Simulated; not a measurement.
Consider ZnF₂ in the rutile structure (space group P4_2/mnm, No. 136; a = 4.801 Å, c = 3.175 Å). Axes: x, y, z lie along a, b, c of the conventional cell.

The values are results of an electronic-structure code, PBE, PAW, cutoff 420 eV, scalar-relativistic without spin-orbit coupling, not measurements.

Now apply this change: the cell is compressed by 0.60 % along x with no lateral relaxation, atoms relaxed at fixed cell.

Task: Predict the stress tensor and what it implies for the stiffness.

Result: Stress of the strained cell less that of the base (GPa, compression positive):
```
   0.67    0.00    0.00
   0.00    0.49    0.00
   0.00    0.00    0.50
```

Then −Δσ_ii/ε with ε = -0.0060 gives relaxed-ion elastic constants: C11 ≈ 112 GPa, C12 ≈ 81 GPa and C13 ≈ 83 GPa.

Whether these cells are dynamically stable was not tested.
